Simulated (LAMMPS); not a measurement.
Consider a symmetric tilt boundary about [1-10] in Cu (fcc), boundary plane (112) of one grain on (-1-12) of the other (0 K).

Method: classical force field (static), pair style meam, file AlSiMgCuFe.meam, run in LAMMPS.

- boundary energy (lowest found): 0.556 J/m²
- excess volume: 0.20 Å
- Σ: 3
- rotation about the axis: 70.53 °
- disorientation (full cubic symmetry): 60.00 °
- largest excess energy of an atom: 0.12 eV
- lattice constant at 0 K: 3.620 Å
- cost: roughly 3 core-minutes

Potential: file AlSiMgCuFe.meam of the LAMMPS distribution; its header cites Jelinek, Groh, Horstemeyer, Houze, Kim, Wagner, Moitra and Baskes, Phys Rev B, 85, 245102 (2012).
